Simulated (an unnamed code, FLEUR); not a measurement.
A FLEUR input for a self-consistent single point of SrPd2 (Fd-3m, 6 atoms in the cell) (DFT, PBEsol, all-electron FLAPW (FLEUR), scalar-relativistic valence with spin-orbit coupling in second variation):

Input of the input generator:

```
SrPd2
&input film=f /
-0.0000000000 3.9356250000 3.9356250000
3.9356250000 -0.0000000000 3.9356250000
3.9356250000 3.9356250000 -0.0000000000
1.8897261246
1.0 1.0 1.0

6
38 0.7500000000 0.7500000000 0.7500000000
38 0.5000000000 0.5000000000 0.5000000000
46 0.1250000000 0.6250000000 0.1250000000
46 0.1250000000 0.1250000000 0.1250000000
46 0.6250000000 0.1250000000 0.1250000000
46 0.1250000000 0.1250000000 0.6250000000

&comp jspins=1 /
&exco xctyp='PBEs' /
&kpt div1=7 div2=7 div3=7 /
&soc 0.0 0.0 /
&end /
```

```xml
<?xml version="1.0" encoding="UTF-8" standalone="no"?>
<fleurInput fleurInputVersion="0.39">
   <comment>
      SrPd2                                                                                               
   </comment>
   <calculationSetup>
      <cutoffs Kmax="4.1" Gmax="14.3" GmaxXC="14.3" numbands="0"/>
      <scfLoop itmax="80" minDistance="0.00001" maxIterBroyd="15" imix="Anderson" alpha="0.05" precondParam="0.0" spinf="2.0"/>
      <coreElectrons ctail="T" frcor="F" kcrel="0" coretail_lmax="0"/>
      <xcFunctional name="PBEs" relativisticCorrections="F"/>
      <magnetism jspins="1"/>
      <soc l_soc="T" theta="0.0" phi="0.0" spav="F"/>
      <expertModes spex="0" secvar="F"/>
      <geometryOptimization l_f="F" forcealpha="1.0" forcemix="BFGS" epsdisp="0.00001" epsforce="0.00001"/>
      <ldaU l_linMix="F" mixParam="0.05" spinf="1.0"/>
   </calculationSetup>
   <cell>
      <bzIntegration valenceElectrons="84.0" mode="gauss" fermiSmearingEnergy="0.00499791">
         <kPointListSelection listName="default-1"/>
         <!-- k-points included here -->
         <xi:include xmlns:xi="http://www.w3.org/2001/XInclude" href="kpts.xml"> </xi:include>
      </bzIntegration>
      <!-- symmetry operations included here -->
      <xi:include xmlns:xi="http://www.w3.org/2001/XInclude" href="sym.xml"> </xi:include>
      <bulkLattice scale="1.0">
         <bravaisMatrix>
            <row-1>    0.0000000000000000     7.4372533791288742     7.4372533791288742</row-1>
            <row-2>    7.4372533791288742     0.0000000000000000     7.4372533791288742</row-2>
            <row-3>    7.4372533791288742     7.4372533791288742     0.0000000000000000</row-3>
         </bravaisMatrix>
      </bulkLattice>
   </cell>
   <atomSpecies>
      <species name="Strontium (Sr)" element="Sr" atomicNumber="38">
         <mtSphere radius="2.68" gridPoints="925" logIncrement="0.014"/>
         <atomicCutoffs lmax="10" lnonsphr="8"/>
         <electronConfig flipSpins="F">
            <coreConfig>(1s1/2) (2s1/2) (2p1/2) (2p3/2) (3s1/2) (3p1/2) (3p3/2) (3d3/2) (3d5/2)</coreConfig>
            <valenceConfig>(4s1/2) (4p1/2) (4p3/2) (5s1/2)</valenceConfig>
         </electronConfig>
         <energyParameters s="5" p="5" d="4" f="4"/>
         <lo type="SCLO" l="0" n="4" eDeriv="0"/>
         <lo type="SCLO" l="1" n="4" eDeriv="0"/>
      </species>
      <species name="Palladium (Pd)" element="Pd" atomicNumber="46">
         <mtSphere radius="2.45" gridPoints="847" logIncrement="0.015"/>
         <atomicCutoffs lmax="10" lnonsphr="8"/>
         <electronConfig flipSpins="F">
            <coreConfig>(1s1/2) (2s1/2) (2p1/2) (2p3/2) (3s1/2) (3p1/2) (3p3/2) (4s1/2) (3d3/2) (3d5/2)</coreConfig>
            <valenceConfig>(4p1/2) (4p3/2) (5s1/2) (4d3/2) (4d5/2)</valenceConfig>
            <stateOccupation state="(5s1/2)" spinUp="0.5" spinDown="0.5"/>
            <stateOccupation state="(4d3/2)" spinUp="1.8" spinDown="1.8"/>
            <stateOccupation state="(4d5/2)" spinUp="2.7" spinDown="2.7"/>
         </electronConfig>
         <energyParameters s="5" p="5" d="4" f="4"/>
         <lo type="SCLO" l="1" n="4" eDeriv="0"/>
      </species>
   </atomSpecies>
   <atomGroups>
      <atomGroup species="Strontium (Sr)">
         <relPos label="                   1">-3.000/8.000 -3.000/8.000 -3.000/8.000</relPos>
         <relPos label="                   2">3.000/8.000 3.000/8.000 3.000/8.000</relPos>
         <force calculate="T" relaxXYZ="TTT"/>
      </atomGroup>
      <atomGroup species="Palladium (Pd)">
         <relPos label="                   3">.0000000000 1.000/2.000 .0000000000</relPos>
         <relPos label="                   4">.0000000000 .0000000000 .0000000000</relPos>
         <relPos label="                   5">1.000/2.000 .0000000000 .0000000000</relPos>
         <relPos label="                   6">.0000000000 .0000000000 1.000/2.000</relPos>
         <force calculate="T" relaxXYZ="TTT"/>
      </atomGroup>
   </atomGroups>
   <output dos="F" band="F" slice="F">
      <checks vchk="F" cdinf="F"/>
      <bandDOS minEnergy="-.5*Htr" maxEnergy="0.5*Htr" sigma="0.015" storeEVData="T"/>
      <vacuumDOS vacdos="F" integ="F" star="F" nstars="0" locx1="0.0" locy1="0.0" locx2="0.0" locy2="0.0" nstm="0" tworkf="0.0"/>
      <unfoldingBand unfoldBand="F" supercellX="1" supercellY="1" supercellZ="1"/>
      <plotting iplot="0" polar="F">
         <plot TwoD="T" vec1="  1.0  0.0  0.0" vec2="  0.0  1.0  0.0" vec3="  0.0  0.0  1.0" zero="  0.0  0.0  0.0" file="plot"/>
      </plotting>
      <chargeDensitySlicing numkpt="0" minEigenval="0.0" maxEigenval="0.0" nnne="0" pallst="F"/>
      <specialOutput eonly="F"/>
      <magneticCircularDichroism mcd="F" energyLo="-10.0" energyUp="0.0"/>
   </output>
  <!-- We include the file relax.xml here to enable relaxations (see documentation) -->
  <xi:include xmlns:xi="http://www.w3.org/2001/XInclude" href="relax.xml"> <xi:fallback/> </xi:include>
</fleurInput>
```

Give the unnamed-code input for the same structure, mesh, smearing and functional.

One input that does it (others would too):

Unnamed-code input:
```yaml
# SrPd2
crystal:
  lattice:
    - [0.000000, 3.935625, 3.935625]
    - [3.935625, 0.000000, 3.935625]
    - [3.935625, 3.935625, 0.000000]
  atoms:
    - { symbol: Sr, position: [0.750000, 0.750000, 0.750000] }
    - { symbol: Sr, position: [0.500000, 0.500000, 0.500000] }
    - { symbol: Pd, position: [0.125000, 0.625000, 0.125000] }
    - { symbol: Pd, position: [0.125000, 0.125000, 0.125000] }
    - { symbol: Pd, position: [0.625000, 0.125000, 0.125000] }
    - { symbol: Pd, position: [0.125000, 0.125000, 0.625000] }
kpoints:
  mp_grid: { grid: [7, 7, 7] }
hamiltonian:
  xc: pbesol
  pseudopotentials: { paw: { folder: ./paw }, kind: paw_fr }
magnetization:
  noncollinear: true
  spin_orbit: true
scf:
  occupations: { method: gaussian, width: 0.136 eV }
output:
  forces: true
  eigenvalues: true
  stress: true
```

Basis, cutoffs, solver keys and any potentials are the target program's own. This input uses DFT, PBEsol with spin-orbit coupling, plane waves, PAW files made with PBE.

The starting cell comes from a database of computed structures (which also holds hypothetical and non-ambient phases and stackings), without a prior relaxation at this level.
